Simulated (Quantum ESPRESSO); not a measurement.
# Short convergence ladders for Ge (Imma, 2 atoms in the cell)

```
CELL_PARAMETERS angstrom
     -2.50838     2.66412     1.44413
      2.50838    -2.66412     1.44413
      2.50838     2.66412    -1.44413
ATOMIC_POSITIONS crystal
  Ge 0.20325 0.95325 0.25000
  Ge 0.81406 0.06406 0.75000
```

Base method: PBE, PSlibrary PAW (PBE) pseudopotentials (plane waves; Quantum ESPRESSO).

Base settings: ecutwfc = 30 Ry; ecutrho = 180 Ry; occupations = smearing; smearing = fd; degauss = 0.0073499 Ry; potentials = {Ge: Ge.pbe-n-kjpaw_psl.1.0.0.UPF}; K_POINTS = automatic 11 11 11 0 0 0; conv_thr = 1e-11 Ry; mixing_beta = 0.4.

The count of work is k-points × plane waves × bands × iterations; it is no time. Core times come from one kind of shared machine, to one figure; runs under 30 s give none.

**Shifted k-point meshes**

Only quantities that move along the ladder and can be compared are tabulated.

```csv
K_POINTS,free energy less the last step's (meV/atom),pressure (GPa),largest difference of a force vector from the last step's (eV/Å),count of work / last
automatic 2 2 2 1 1 1,-944.54,-9.48,0.311,0.0014
automatic 4 4 4 1 1 1,66.00,-1.13,0.122,0.0055
automatic 6 6 6 1 1 1,-4.40,0.62,0.003,0.015
automatic 8 8 8 1 1 1,-5.23,-0.15,0.006,0.031
automatic 10 10 10 1 1 1,4.02,0.09,0.001,0.056
automatic 12 12 12 1 1 1,-1.61,0.11,0.000,0.091
automatic 15 15 15 1 1 1,0.23,0.11,0.002,0.17
automatic 28 28 28 1 1 1,0.00,0.12,0.000,1.0
```

Coarsest K_POINTS that holds the free energy within 2 meV/atom of the last step, with all finer ones: automatic 12 12 12 1 1 1, at 0.091 of the last step's count of work; the step before is off by 4.0 meV/atom.

Coarsest K_POINTS that holds the forces within 0.005 eV/Å of the last step, with all finer ones: automatic 10 10 10 1 1 1, at 0.056 of the last step's count of work; the step before is off by 0.006 eV/Å.

Coarsest K_POINTS that holds the pressure within 0.05 GPa of the last step, with all finer ones: automatic 10 10 10 1 1 1, at 0.056 of the last step's count of work; the step before is off by 0.27 GPa.

**The width of Fermi-Dirac smearing**

In this ladder: K_POINTS = automatic 18 18 18 0 0 0.

Narrow widths need finer meshes than wide ones, so the last steps can hold mesh noise.

Only quantities that move along the ladder and can be compared are tabulated; pressure and forces are left out, as mesh noise rules them at narrow widths.

| degauss | free energy less the last step's (meV/atom) | energy extrapolated to zero width less the last step's (meV/atom) | core time / last (rough) |
|---|---|---|---|
| 0.073499 Ry | -724.14 | 5.77 | 0.9 |
| 0.036749 Ry | -175.66 | 3.87 | 0.4 |
| 0.02205 Ry | -60.72 | 1.30 | 0.7 |
| 0.0147 Ry | -25.64 | 0.38 | 0.8 |
| 0.0073499 Ry | -5.08 | -0.03 | 0.8 |
| 0.0036749 Ry | 0.00 | 0.00 | 1 |

Widest degauss that holds the free energy within 2 meV/atom: not settled: the last two steps still differ by 5.1 meV/atom, over half the tolerance, so the ladder does not show it.

Widest degauss that holds the energy extrapolated to zero width within 0.5 meV/atom of the last step, with all finer ones: 0.0147 Ry; the step before is off by 1.3 meV/atom.

The extrapolation to zero width removes most of the smearing's effect on the energy.

**The mesh under tetrahedron occupations**

In this ladder: occupations = tetrahedra_opt; smearing = default; degauss = default.

The count of work does not simply grow with the mesh here: the 6 6 6, 8 8 8 and 10 10 10 meshes took far more SCF iterations than the others.

Only quantities that move along the ladder and can be compared are tabulated.

| K_POINTS | free energy less the last step's (meV/atom) | pressure (GPa) | largest difference of a force vector from the last step's (eV/Å) | count of work / last | core time / last (rough) |
|---|---|---|---|---|---|
| automatic 6 6 6 0 0 0 | 71.98 | 0.53 | 0.044 | 0.28 | 0.3 |
| automatic 7 7 7 0 0 0 | 45.92 | 0.28 | 0.035 | 0.033 | – |
| automatic 8 8 8 0 0 0 | 44.28 | 0.27 | 0.033 | 0.33 | 0.3 |
| automatic 10 10 10 0 0 0 | 24.37 | 0.17 | 0.011 | 0.25 | 0.3 |
| automatic 13 13 13 0 0 0 | 11.48 | 0.10 | 0.007 | 0.17 | – |
| automatic 16 16 16 0 0 0 | 5.23 | 0.07 | 0.005 | 0.36 | 0.3 |
| automatic 20 20 20 0 0 0 | 1.84 | 0.05 | 0.003 | 0.67 | 0.6 |
| automatic 24 24 24 0 0 0 | 0.00 | 0.04 | 0.000 | 1.0 | 1 |

Coarsest K_POINTS that holds the free energy within 2 meV/atom: not settled: the last two steps still differ by 1.8 meV/atom, over half the tolerance, so the ladder does not show it.

Coarsest K_POINTS that holds the pressure within 0.2 GPa of the last step, with all finer ones: automatic 10 10 10 0 0 0, at 0.25 of the last step's count of work and about 0.3 of the last step's time; the step before is off by 0.23 GPa.

Two neighbours can agree and both be off: automatic 7 7 7 0 0 0 and automatic 8 8 8 0 0 0 differ by no more than 0.01 GPa in the pressure, yet lie about 0.23 GPa from the last step.

On the base run: the starting cell comes from a database of computed structures (which also holds hypothetical and non-ambient phases and stackings), without a prior relaxation at this level. Its lattice was rescaled by up to half a per cent. One atom was moved a little off its site on purpose.

Left out of this page: 2 runs of the series outside the window shown, repeating another row's setting, or not comparable.
